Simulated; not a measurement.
Step 4 of a relaxation of a melt-quenched model of amorphous Si18O34 on rock-salt TiN (001). It is a model cell: composition and starting density were chosen by hand.

```xyz
116
Lattice="8.4938 0.0000 0.0000 0.0000 8.4938 0.0000 0.0000 0.0000 19.4268" Properties=species:S:1:pos:R:3 pbc="T T T"
N      2.2468    -0.0930     0.2883
N      0.1337     2.0106     0.2591
N      2.2717     4.1421     0.2334
N      0.1512     6.2512     0.2515
N      6.5207    -0.1013     0.2362
N      4.3895     2.0554     0.2292
N      6.4900     4.1774     0.1851
N      4.3295     6.2970    -0.1715
N      2.2782     2.0241     2.3477
N      0.1489     8.3958     2.3251
N      2.2798     6.2643     2.3377
N      0.1479     4.1382     2.2878
N      6.5264     2.0330     2.2498
N      4.4097     8.3969     2.2987
N      6.5134     6.2689     2.2415
N      4.4148     4.1542     2.2812
N      2.3017     8.3800     4.5023
N      0.1703     2.0147     4.4950
N      2.3002     4.1304     4.5240
N      0.1757     6.2527     4.4905
N      6.5469     8.3822     4.4615
N      4.4238     2.0102     4.5029
N      6.5512     4.1309     4.4433
N      4.4377     6.2543     4.4623
N      2.3192     2.0046     6.5734
N      0.1777     8.3469     6.5239
N      2.4030     6.2076     6.7453
N      0.1816     4.1475     6.5613
N      6.5433     2.0064     6.5043
N      4.4492     8.3607     6.5176
N      6.5815     6.2504     6.6259
N      4.4508     4.1249     6.5529
Ti     0.0134     8.4382     0.3575
Ti     2.2289     2.1500     0.3620
Ti     0.0855     4.0885     0.0496
Ti     2.1492     6.1244     0.3433
Ti     4.5369     0.0589     0.2989
Ti     6.5380     2.0430     0.1164
Ti     4.4453     4.0674     0.2972
Ti     6.6637     6.2837    19.3155
Ti     0.1297     2.0472     2.3613
Ti     2.2854     8.3655     2.3870
Ti     0.1182     6.2400     2.3897
Ti     2.2573     4.1500     2.4247
Ti     4.4249     2.0371     2.3367
Ti     6.5257     8.3643     2.3851
Ti     4.4381     6.2824     2.3676
Ti     6.5480     4.1728     2.3695
Ti     0.1995     8.4143     4.4056
Ti     2.3038     2.0017     4.4228
Ti     0.1840     4.0983     4.4233
Ti     2.3331     6.2640     4.4428
Ti     4.3964     8.4184     4.4099
Ti     6.5332     2.0164     4.3914
Ti     4.4174     4.0910     4.4043
Ti     6.5436     6.2501     4.4278
Ti     0.1436     2.0128     6.6747
Ti     2.2735    -0.0527     6.5308
Ti     0.0992     6.2508     6.4456
Ti     2.2962     4.0550     6.5006
Ti     4.4770     1.9950     6.7795
Ti     6.5779     8.3905     6.4069
Ti     4.5715     6.2603     6.4948
Ti     6.5666     4.1064     6.4049
Si     4.8049     7.4880    15.0248
Si     2.8797     2.4235    16.4807
Si     2.1273     8.4454    17.9862
Si     8.2166     1.8778    10.0343
Si     0.7523     4.4248    16.2272
Si     1.1796     4.6973    10.5599
Si     5.8785     1.7284    16.6154
Si     5.0185     1.6207    10.1410
Si     3.7127     6.9216    17.7112
Si     3.4349     3.3688    12.2257
Si     2.5306     6.5925     8.5961
Si     2.6306     0.7382    13.8469
Si     8.1621     7.2022    16.5285
Si     8.0337     7.4936    10.9725
Si     8.1944     0.1239    13.6690
Si     5.1691     7.0593    10.3186
Si     7.3251     3.0961    14.1719
Si     5.5169     5.2659    13.0352
O      4.2544     4.2603    13.3168
O      6.6214     1.8236    10.2936
O      6.9257     6.6373    17.4238
O      4.4078     2.4967    16.9072
O      0.1352     3.7108    14.9169
O      0.4176     6.1102    10.9252
O      2.4407     1.3610    15.3374
O      4.2652     6.4453     9.0337
O      5.4559     0.2875    15.7685
O      2.8784     2.0036    12.8854
O      6.2222     2.7483    15.2997
O      4.6224     8.5829    10.6533
O      7.7566     1.6863    13.4444
O      7.4835     7.6947    12.5103
O      0.7088     6.0432    16.0342
O      4.5390     1.8458     8.6120
O      0.5342     8.2117    17.5544
O      4.1217     6.5297    16.1932
O      7.8895     8.0891    15.1802
O      4.3760     2.8245    11.0203
O      6.7677     7.2300     9.9259
O      0.2691     3.3319    10.6017
O      2.1587     1.6359    17.7629
O      2.3148     3.9213    16.2853
O      5.1680     6.0436    11.6131
O      0.2990     0.4194    10.6033
O      1.9113     5.0364     9.0969
O      2.3060     4.4003    11.6856
O      5.7031     6.3761    14.2293
O      0.1282     1.9070     8.4878
O      0.0489     4.0246    17.6219
O      3.7665     8.0736    13.9005
O      6.8157     4.2419    13.0806
O      1.2922     8.4626    13.3760
```

Computed with PBE, scalar-relativistic without spin-orbit coupling (plane waves to 420 eV, PAW). Sampling: a 2×2×1 Γ-centred mesh; Fermi-Dirac width 0.1 eV; no spin polarisation.

Question: What forces act on the atoms?

Answer: 
```tsv
atom	Fx	Fy	Fz
N1	-0.14	-0.01	-0.09
N2	-0.06	-0.02	-0.01
N3	-0.02	-0.05	-0.03
N4	-0.05	0.01	-0.04
N5	-0.01	0.14	-0.08
N6	0.10	-0.01	0.03
N7	-0.03	-0.06	-0.10
N8	0.12	0.06	-0.02
N9	0.00	0.01	-0.01
N10	-0.01	0.00	0.01
N11	0.00	-0.02	-0.01
N12	0.02	0.00	0.00
N13	0.03	0.00	0.18
N14	0.00	0.02	-0.10
N15	0.02	0.00	-0.02
N16	-0.02	0.01	-0.09
N17	-0.01	-0.01	0.02
N18	0.00	-0.01	0.02
N19	-0.01	0.01	0.00
N20	0.00	0.00	0.02
N21	0.00	0.00	0.00
N22	0.00	0.00	-0.05
N23	-0.01	0.00	0.05
N24	0.01	0.01	0.01
N25	0.00	-0.03	-0.01
N26	0.04	0.03	0.05
N27	-0.08	0.06	0.10
N28	-0.01	-0.02	-0.07
N29	-0.02	0.00	-0.03
N30	0.01	0.03	-0.01
N31	0.03	0.00	-0.14
N32	0.00	-0.02	-0.01
Ti33	0.18	-0.02	-0.10
Ti34	-0.02	-0.02	0.05
Ti35	0.02	-0.01	0.08
Ti36	0.09	0.01	-0.01
Ti37	-0.25	-0.31	0.13
Ti38	0.10	-0.01	0.40
Ti39	-0.07	0.13	0.09
Ti40	-0.11	-0.04	-0.07
Ti41	-0.13	0.00	0.00
Ti42	0.03	0.00	0.02
Ti43	-0.05	-0.01	-0.02
Ti44	0.02	0.01	-0.02
Ti45	0.13	-0.01	0.04
Ti46	-0.03	0.05	-0.01
Ti47	0.00	-0.02	0.10
Ti48	-0.01	-0.03	-0.01
Ti49	0.04	0.06	0.00
Ti50	0.01	-0.03	0.07
Ti51	0.01	-0.09	-0.02
Ti52	0.00	0.03	0.04
Ti53	-0.04	0.03	0.06
Ti54	-0.01	-0.01	0.00
Ti55	-0.02	-0.03	0.05
Ti56	0.01	0.02	-0.10
Ti57	0.03	-0.05	0.00
Ti58	-0.01	0.05	-0.02
Ti59	0.06	-0.07	0.07
Ti60	0.03	0.01	0.00
Ti61	-0.01	-0.03	0.09
Ti62	-0.03	-0.01	0.08
Ti63	-0.04	-0.04	-0.01
Ti64	-0.03	0.04	0.04
Si65	0.10	0.13	0.18
Si66	-0.11	-0.16	0.00
Si67	0.19	0.21	0.04
Si68	0.01	-0.05	0.03
Si69	-0.06	-0.04	0.03
Si70	0.03	0.00	-0.04
Si71	-0.10	0.19	-0.40
Si72	0.06	-0.06	0.06
Si73	-0.03	-0.19	0.05
Si74	0.15	0.02	-0.01
Si75	0.11	-0.20	-0.14
Si76	-0.03	0.01	-0.09
Si77	0.17	-0.04	-0.04
Si78	-0.07	-0.04	-0.04
Si79	0.05	0.09	-0.14
Si80	-0.05	0.02	0.03
Si81	-0.25	0.06	0.17
Si82	-0.04	0.06	0.13
O83	-0.06	-0.01	-0.03
O84	0.00	0.05	-0.06
O85	0.06	0.03	-0.05
O86	0.03	0.20	-0.14
O87	0.17	0.00	-0.22
O88	0.02	-0.03	0.02
O89	0.05	-0.07	0.06
O90	-0.06	-0.01	0.08
O91	-0.23	-0.13	0.12
O92	-0.13	0.01	-0.02
O93	0.32	-0.13	0.03
O94	-0.01	0.03	-0.02
O95	-0.05	-0.01	-0.08
O96	0.00	0.02	0.07
O97	0.03	-0.02	0.04
O98	-0.01	0.02	0.00
O99	-0.12	0.01	0.03
O100	-0.04	-0.03	0.02
O101	-0.03	0.00	0.06
O102	-0.07	0.02	-0.06
O103	0.02	0.04	-0.03
O104	-0.04	0.02	-0.08
O105	-0.03	0.06	-0.10
O106	0.04	0.04	0.01
O107	0.08	-0.11	-0.09
O108	0.03	0.05	-0.02
O109	-0.02	0.11	0.11
O110	0.01	0.01	0.01
O111	0.01	-0.02	-0.17
O112	-0.01	0.06	-0.02
O113	0.02	0.01	-0.09
O114	0.07	0.03	-0.03
O115	-0.03	-0.02	0.07
O116	0.02	0.03	0.16
```
(forces in eV/Å)
